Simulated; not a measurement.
We consider antifluorite K2O, described by HSE06 (plane waves, PAW).

Run with plane-wave cutoff 460 eV, 8×8×8 k mesh, Fermi–Dirac smearing 0.01 eV, scalar-relativistic PAW data made under PBE.

The cell has the measured lattice parameters. Conventional cell: a = 6.4401 Å, b = 6.4401 Å, c = 6.4401 Å, α = 90.00°, β = 90.00°, γ = 90.00°.

```yaml
crystal:
  lattice:
    - [0.00000, 3.22005, 3.22005]
    - [3.22005, 0.00000, 3.22005]
    - [3.22005, 3.22005, 0.00000]
  atoms:
    - { symbol: K, position: [0.25000, 0.25000, 0.25000] }
    - { symbol: K, position: [0.75000, 0.75000, 0.75000] }
    - { symbol: O, position: [0.00000, 0.00000, 0.00000] }
```

Question: List the 11 lowest band energies at Γ above −25 eV (eV, relative to the valence band maximum), grouping those that round alike.

Answer: At Γ: -15.78, -14.13 (×3), -13.45 (×3), -0.46 (×3), 3.01.

Note: the run warned that its exchange threshold was loose for the stress; cell and atoms aren't relaxed at this level (pressure -0.6 GPa).

The program is an electronic-structure code.
